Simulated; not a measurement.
Start from Ba in the bcc (W type) structure (space group Im-3m, No. 229; relaxed with 0.1 eV smearing).

```xyz
1
Lattice="-2.5121 2.5121 2.5121 2.5121 -2.5121 2.5121 2.5121 2.5121 -2.5121" Properties=species:S:1:pos:R:3 pbc="T T T"
Ba     0.0000     0.0000     0.0000
```

Cartesian axes are those of the cell as printed.

All numbers come from Kohn–Sham DFT with the PBE functional, run with PAW and 420 eV plane waves, no SOC.

Before the change:

```
Quantity                         Value
-----------------------------  -------
Shortest interatomic distance  4.351 Å
Band gap                          zero
```

Perturbation: the cell is compressed by 1.00 % along z with no lateral relaxation, atoms relaxed at fixed cell.

Question: Predict the new shortest interatomic distance.

Answer: The shortest interatomic distance shrinks by 0.014 Å (4.351 Å → 4.337 Å).

Question: Estimate the effect on the band gap.

Answer: The band gap stays zero.

Question: Predict the new stress.

Answer: The stress (xx, yy, zz, yz, xz, xy; compression positive) comes out as (0.1, 0.1, 0.1, 0.0, 0.0, 0.0) GPa.

The cells carry an imposed strain or load. Stability against distortions was not tested.
